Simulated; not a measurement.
Input and output of a self-consistent single point for a (001) slab of K3Sb (cut from a parent of space group no. 194; 8 atoms in the cell) (unnamed code).

Level of theory: PBEsol, default PAW files made with PBE (plane waves; the unnamed code).

```xyz
8
Lattice="6.0553 0.0000 0.0000 -3.0277 5.2441 0.0000 0.0000 0.0000 22.9797" Properties=species:S:1:pos:R:3 pbc="T T T"
K      0.0000     3.4960    10.6070
K      3.0277     1.7480    12.3727
K      3.0277     1.7480    15.9797
K      0.0000     3.4960     7.0000
K      0.0000     0.0000    14.1762
K      0.0000     0.0000     8.8035
Sb     3.0277     1.7480     8.8035
Sb     0.0000     3.4960    14.1762
```

Reference input (self-consistent single point, DFT, PBEsol, plane waves, default PAW files made with PBE): basis.ecutwfc = 30.9 Ry; kpoints.mp_grid.grid = 4 4 1; hamiltonian.xc = pbesol; hamiltonian.pseudopotentials = {kind: paw} (the program's default PAW files); scf.occupations.method = fermi_dirac; scf.occupations.width = 0.0015 Ry. This run's input differs from it in these lines:

Unnamed-code input:
```diff
@@ -16,3 +16,3 @@
 basis:
-  ecutwfc: 30.9 Ry
+  ecutwfc: 18.4 Ry
 kpoints:
```

Log, with long lists cut:

```
SCF iter   1: F=—  HF=-21911.801723 eV  |F-HF|=—  |Δ(HF+E_count)|=         —  Δρ=6.24e-3  dr2=1.55e-1  ethr=1.77e-3  ⟨swp⟩=14.2  Hψ=988  notcnv=0
all-band conjugate gradients solve this SCF's bands
preconditioner: auto → Resta (q_TF=auto, 1.903 Å⁻¹)
SCF iter   2: F=—  HF=-21911.743906 eV  |F-HF|=—  |Δ(HF+E_count)|=   5.78e-2  Δρ=2.29e-3  dr2=1.97e-2  ethr=1.85e-4  ⟨swp⟩=2.8  Hψ=406  notcnv=0  defer=17
   [... lines left out ...]
SCF iter   5: F=—  HF=-21911.748573 eV  |F-HF|=—  |Δ(HF+E_count)|=   5.36e-4  Δρ=6.24e-5  dr2=1.78e-4  ethr=1.81e-6  ⟨swp⟩=2.0  Hψ=230  notcnv=0  defer=17
SCF iter   6: F=—  HF=-21911.748741 eV  |F-HF|=—  |Δ(HF+E_count)|=   1.68e-4  Δρ=3.29e-5  dr2=2.15e-5  ethr=2.12e-7  ⟨swp⟩=2.0  Hψ=226  notcnv=0  defer=17
SCF iter   7: F=—  HF=-21911.748861 eV  |F-HF|=—  |Δ(HF+E_count)|=   1.20e-4  Δρ=8.79e-6  dr2=9.10e-7  ethr=2.56e-8  ⟨swp⟩=3.0  Hψ=318  notcnv=0  defer=17
SCF iter   8: F=-21911.748863 eV  HF=-21911.748863 eV  |F-HF|=1.75e-7  |Δ(HF+E_count)|=   1.40e-6  Δρ=2.38e-6  dr2=7.67e-8  ethr=1.19e-10  ⟨swp⟩=13.5  Hψ=986  notcnv=0
SCF 1 converged in 8 iterations: F = -21911.748863 eV  dr2 = 7.67e-8
Free energy (F): -21911.748863 eV
Internal energy: -21911.748861 eV  (E = F + TS)
E sigma→0 (E₀):  -21911.748862 eV
Entropy (-TS):   -0.000001 eV (-0.000 meV/atom)
Fermi energy:    0.773335 eV
--- Forces (eV/Å), atoms counted from 1 ---
  atom   1  K     -0.00000000    -0.00000000     0.03001295
  atom   2  K      0.00000000     0.00000000    -0.03001295
  atom   3  K     -0.00000000     0.00000000    -0.06572448
  atom   4  K      0.00000000    -0.00000000     0.06572448
  atom   5  K      0.00000000    -0.00000000    -0.03199572
  atom   6  K     -0.00000000     0.00000000     0.03199572
  atom   7  Sb    -0.00000000    -0.00000000    -0.11482876
  atom   8  Sb     0.00000000     0.00000000     0.11482876
--- Stress (GPa, compression-positive) ---
       -0.489827      -0.000000      -0.000000
       -0.000000      -0.489827      -0.000000
       -0.000000      -0.000000      -0.040399
  P = ⅓ Tr σ = -0.3400 GPa (-3.400 kbar)
  The stress holds the Pulay correction. Without it, at fixed plane waves, as pw.x and ABINIT print it: P = -5.3265 GPa
```

The run converged in 8 iterations. Against the reference run the free energy rises by 381 meV/atom, the largest force goes from 0.105 to 0.115 eV/Å and the gap on the mesh hardly changes (0.497 to 0.490 eV).

The starting cell comes from a database of computed structures (which also holds hypothetical and non-ambient phases and stackings), without a prior relaxation at this level. The slab is cut from that crystal, and its faces are unrelaxed. Its lattice was rescaled by up to half a per cent. Spin-orbit coupling is off. The cutoff lies below the one recommended for these files.
